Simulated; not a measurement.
Time series of an NVE run of MoSi2 (C11b type), cell Si36Mo18, with the crystal as the starting point [in the run: it stayed crystalline; density 5.80 g/cm³, volume +8 % from the start crystal's; under uneven stress (diagonal components 0.9 GPa apart)]. Calculation: PBE (plane waves, PAW). Free energies are counted from the first row's. On the run's last frame a denser k-mesh moved the forces by 0.022 eV/Å rms, the static pressure by 0.06 GPa and the free energy by 0 meV/atom, which is about how far such values are converged.

```
t (fs)  F − F0 (eV)  E_kin (eV)  P (GPa)
------  -----------  ----------  -------
0.0           0.000      13.736     0.36
144.0        -3.670      17.402    -1.52
288.0         0.075      13.665     1.34
432.0        -1.721      15.457    -0.79
576.0        -1.198      14.932     0.02
720.0         0.401      13.344     0.50
864.0        -0.068      13.813     0.52
1008.0       -0.049      13.788     0.32
1152.0       -0.522      14.259     0.16
1296.0       -1.521      15.252    -0.75
1440.0       -1.074      14.816     0.20
1584.0       -3.442      17.174    -1.52
1728.0        0.494      13.246    -0.23
1872.0       -0.552      14.291    -0.50
2016.0       -0.299      14.039    -0.33
2160.0       -2.700      16.431     0.07
2304.0        0.169      13.572     0.18
2448.0        1.268      12.477     0.81
2592.0       -1.188      14.928     0.34
2736.0       -0.286      14.029    -0.26
2880.0       -1.410      15.147    -0.28
3024.0       -1.851      15.587    -1.41
3168.0       -0.979      14.724     0.26
3312.0       -2.763      16.495    -0.22
3456.0        1.603      12.145     1.44
3600.0       -0.158      13.894     0.20
3744.0       -0.793      14.533    -0.30
3888.0       -2.889      16.622    -0.91
4032.0       -2.792      16.525     0.50
4176.0       -1.036      14.771     0.55
4320.0       -1.358      15.095    -0.18
4464.0       -1.926      15.664     0.00
4608.0       -1.831      15.568    -0.74
4752.0       -0.733      14.474    -0.19
4896.0       -2.719      16.454    -0.32
5040.0       -1.897      15.639    -0.65
5184.0       -2.011      15.742    -0.31
5328.0       -1.342      15.079    -0.28
5472.0        0.729      13.016     1.41
5616.0       -4.118      17.844    -1.15
5760.0       -1.899      15.633    -0.53
5904.0       -0.328      14.064    -0.35
6048.0       -2.362      16.096    -0.98
6192.0       -1.198      14.938     0.20
6336.0       -0.699      14.437    -0.52
6480.0       -1.619      15.352    -0.86
6624.0       -3.377      17.111    -2.02
6768.0       -2.523      16.251    -0.25
6912.0       -1.887      15.624    -0.79
7056.0       -1.494      15.231    -0.08
7200.0        0.746      12.997     1.10
7344.0       -1.687      15.425     0.44
7488.0       -2.067      15.800    -1.37
7632.0       -2.077      15.806    -0.28
7776.0       -2.941      16.674    -0.44
7920.0        0.919      12.828     0.77
8064.0       -0.333      14.076    -0.11
8208.0       -0.120      13.858    -0.36
8352.0       -3.656      17.393    -1.45
8496.0       -1.159      14.894     0.23
8640.0        0.477      13.262    -0.26
8784.0        0.300      13.444    -0.91
8928.0       -1.572      15.311    -0.73
9072.0       -0.012      13.751     0.76
9216.0       -0.569      14.313    -0.56
9360.0       -1.880      15.615    -0.82
9504.0        1.263      12.482     1.31
9648.0        0.366      13.376     0.32
9792.0        0.199      13.542     0.16
```

### Question
Estimate the mean temperature and pressure of the run and judge its energy conservation.

### Answer
With 3N − 3 = 159 degrees of freedom, T = 2⟨E_kin⟩/((3N − 3)k_B) = 2166 ± 4 K over all steps; mean pressure -0.11 ± 0.06 GPa; F + E_kin drifts by 0.00 meV/atom per ps, negligible against the kinetic energy.
